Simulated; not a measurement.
# CdTe under a change: x(Pd) = 0.333, 6 atoms, I-4m2

The reference is CdTe in the zinc blende structure (space group F-43m, No. 216; a = 6.618 Å).

The other end (x = 1) is PdTe in the zinc blende structure (space group F-43m, No. 216; a hypothetical phase, not in the database extracts checked): 27.64 Å³/atom, gap zero; this end may not be an ambient phase.

Perturbation: a fraction x = 0.333 of the Cd sites is given to Pd, ordered in a cell of 6 atoms (starting symmetry I-4m2) and fully relaxed.

Method: PBE, scalar-relativistic without spin-orbit coupling. Settings: 14×14×14 k-points, 0.05 eV Fermi–Dirac smearing, for the changed cell.

- Volume per atom = 32.70 Å³ (base 36.23 Å³)
- Shortest interatomic distance = 2.619 Å (base 2.866 Å)
- Band gap = zero (base 0.59 eV)
- Mixing energy = +0.06 eV/atom (to 0.01 eV only: unlike meshes or grids) (against an end that may be hypothetical)
- Deviation of the volume from the linear (Vegard-type) interpolation = -2.0 %
- Mean first-shell distances = Cd–Te 2.899 Å (end compound 2.866 Å), Pd–Te 2.619 Å (end compound 2.619 Å)

These are small ordered cells, not random alloys; other orderings at the same x differ. Spin-orbit coupling, missing from the scalar runs, can matter with Te. No phonon test of stability was made. All final runs are without spin polarisation. Cd2PdTe3 and PdTe have a high density of states at the Fermi level and may be magnetic at this level. Under x(Pd) = 0.333, 6 atoms, I-4m2 the cell changed shape so far that it is another structure.
